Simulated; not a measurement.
Consider SiC in the wurtzite structure (space group P6_3mc, No. 186; a = 3.0759 Å, c = 5.0477 Å).

Modification: every lattice vector is shortened by 0.79 %, atoms relaxed at fixed cell.

Levels (PAW): PBEsol (420 eV, no spin-orbit coupling); PBEsol+SOC (420 eV, with spin-orbit coupling).

The geometry is relaxed with PBEsol.

| Property | Value |
|---|---|
| PBEsol gap character | indirect, Γ → K |
| PBEsol lowest conduction level above the VBM at special points | K 2.08 eV; M 2.70 eV; L 3.23 eV; Γ 4.93 eV |
| PBEsol valence-band top at Γ | 0.00, 0.00, -0.11 eV |
| PBEsol smallest direct gap | 3.91 eV |

Problem. What does PBEsol+SOC give at this geometry for the gap character, lowest conduction level above the VBM at special points, valence-band top at Γ and smallest direct gap?

Solution. The gap character stays indirect, Γ → K; the lowest conduction level above the VBM at special points changes from K 2.08 eV; M 2.70 eV; L 3.23 eV; Γ 4.93 eV to K 2.08 eV; M 2.69 eV; L 3.22 eV; Γ 4.93 eV; the valence-band top at Γ (three highest Kramers pairs, from the VBM) becomes 0.00, -0.01, -0.12 eV (PBEsol: 0.00, 0.00, -0.11 eV); the smallest direct gap stays 3.91 eV.

Single points use the geometry relaxed with PBEsol. The spin-orbit shifts are approximate. The change is an imposed strain. Stability against distortions to lower symmetry was not tested.
